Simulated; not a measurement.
Start of a relaxation of CuGaSe2 (chalcopyrite start, 16-atom cell) (held in this type by symmetry, stable or not):

```
CELL_PARAMETERS angstrom
      5.68000     0.00000     0.00000
      0.00000     5.68000     0.00000
      0.00000     0.00000    11.27000
ATOMIC_POSITIONS crystal
  Cu 0.00000 0.00000 0.00000
  Cu 0.50000 0.50000 0.50000
  Cu 0.00000 0.50000 0.25000
  Cu 0.50000 0.00000 0.75000
  Ga 0.00000 0.00000 0.50000
  Ga 0.50000 0.50000 0.00000
  Ga 0.50000 0.00000 0.25000
  Ga 0.00000 0.50000 0.75000
  Se 0.26000 0.25000 0.62500
  Se 0.76000 0.75000 0.12500
  Se 0.75000 0.24000 0.87500
  Se 0.25000 0.74000 0.37500
  Se 0.24000 0.25000 0.12500
  Se 0.74000 0.75000 0.62500
  Se 0.75000 0.26000 0.37500
  Se 0.25000 0.76000 0.87500
```

Method: PBE (plane waves to 420 eV, PAW). No spin–orbit coupling. Its k-point mesh 4×4×2, Fermi–Dirac width 0.01 eV.

Held fixed: nothing of the cell; free forces relaxed under 0.03 eV/Å.

Question: What does it relax into, and how much energy is released?

Answer: The energy falls by 0.017 eV, and the end has space group I-42d, which the start had and the run cannot lower.

```
CELL_PARAMETERS angstrom
      5.67299     0.00000     0.00000
      0.00000     5.67299     0.00000
      0.00000     0.00000    11.26068
ATOMIC_POSITIONS crystal
  Cu 0.00000 0.00000 0.00000
  Cu 0.50000 0.50000 0.50000
  Cu 0.00000 0.50000 0.25000
  Cu 0.50000 0.00000 0.75000
  Ga 0.00000 0.00000 0.50000
  Ga 0.50000 0.50000 0.00000
  Ga 0.50000 0.00000 0.25000
  Ga 0.00000 0.50000 0.75000
  Se 0.25615 0.25000 0.62500
  Se 0.75615 0.75000 0.12500
  Se 0.75000 0.24385 0.87500
  Se 0.25000 0.74385 0.37500
  Se 0.24385 0.25000 0.12500
  Se 0.74385 0.75000 0.62500
  Se 0.75000 0.25615 0.37500
  Se 0.25000 0.75615 0.87500
```
